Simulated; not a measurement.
Some atoms of an NVE trajectory of AlN (zinc blende; a metastable form), cell Al32N32, with the crystal as the starting point [in the run: it stayed crystalline; mean temperature 2127 K (target 2100 K); density 3.03 g/cm³, volume +7 % from the start crystal's; mean pressure -1.2 GPa against a target of 0]; time step 1.0 fs, velocity Verlet. All values below come from PBE (plane waves, PAW). On the run's last frame a denser k-mesh moved the forces by 0.030 eV/Å rms, the static pressure by 0.23 GPa and the free energy by -16 meV/atom, which is about how far such values are converged.

| atom | mass (u) | x y z (Å) | v (Å/fs) | F (eV/Å) |
|---|---|---|---|---|
| N2 | 14.007 | 1.75918 2.54192 0.91298 | -0.003529 -0.009450 -0.015752 | -2.0980 0.2109 0.2507 |
| N3 | 14.007 | 3.69256 0.31051 0.95365 | -0.008079 0.019921 0.010021 | 2.8046 1.6435 -0.0970 |
| N35 | 14.007 | 8.31962 0.19307 0.67833 | 0.002783 0.010317 -0.012387 | -1.6180 2.0104 3.6904 |
| Al53 | 26.982 | 4.90265 3.80456 -0.15730 | -0.000751 -0.004775 -0.004426 | 1.3700 0.7550 0.7651 |

Q: Give their positions one step later.

A: x' = x + vΔt + FΔt²/(2m), with 1 eV/(Å·u) = 0.0096485 Å/fs².
```json
[
 {"atom": "N2", "x' y' z' (Å)": "1.75493 2.53254 0.89732"},
 {"atom": "N3", "x' y' z' (Å)": "3.68544 0.33100 0.96363"},
 {"atom": "N35", "x' y' z' (Å)": "8.32185 0.20408 0.66721"},
 {"atom": "Al53", "x' y' z' (Å)": "4.90215 3.79992 -0.16159"}
]
```
